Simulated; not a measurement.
What pressure 100 GPa does to CdO

Consider CdO in the rock salt structure (space group Fm-3m, No. 225; a = 4.7082 Å).

Perturbation: cell and atoms relaxed at a pressure of 100 GPa.

Level of theory: r2SCAN (PAW, without spin-orbit coupling), earlier PAW set. Γ-centred 12×12×12 mesh, Fermi–Dirac width 0.05 eV.

The lattice parameter a drops by 0.4746 Å to 4.234 Å and the shortest interatomic distance decreases by 0.237 Å (2.354 Å → 2.117 Å). The enthalpy H = E + PV relative to the base's energy comes out as +6.74 eV/atom and the band gap rises by 0.75 eV, from 0.08 eV to 0.83 eV (uncertain: the Fermi level lies in a band; both cells).

Load acts through the strain it causes; cell and atoms are relaxed under it. Stability against distortions was not tested. Competing high-pressure phases were not computed. The zero or small gap of CdO can change with the level of theory.
